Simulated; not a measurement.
A calculation on ZnSnO3 (R-3, No. 148; start mp-14628) returned lattice constant a 5.371 Å, lattice parameter c 14.278 Å, equilibrium volume per atom 11.89 Å³/atom.

Problem. Which level of theory produced these numbers?
(A) PBEsol
(B) PBE-D3(BJ)
(C) PBE-D4
(D) PBE

Solution. D, PBE

The others give: PBE-D4 5.339 Å, 14.105 Å, 11.61 Å³/atom; PBEsol 5.307 Å, 14.027 Å, 11.41 Å³/atom; PBE-D3(BJ) 5.342 Å, 14.118 Å, 11.63 Å³/atom.

Unless a cell is named, each level is at its own relaxed cell (PBE 11.89, PBE-D3(BJ) 11.63, PBE-D4 11.61, PBEsol 11.41 Å³/atom).

Caveats: the relaxation could not lower the start's symmetry, so the cell can be a saddle point above a distorted one (PBE-D4, PBEsol, PBE-D3(BJ), PBE). The program's density-functional and Hartree–Fock values are scalar-relativistic unless marked +SOC, with PAW data made under PBE.

A start named mp-… is a Materials Project structure, which can be a computed phase never made.
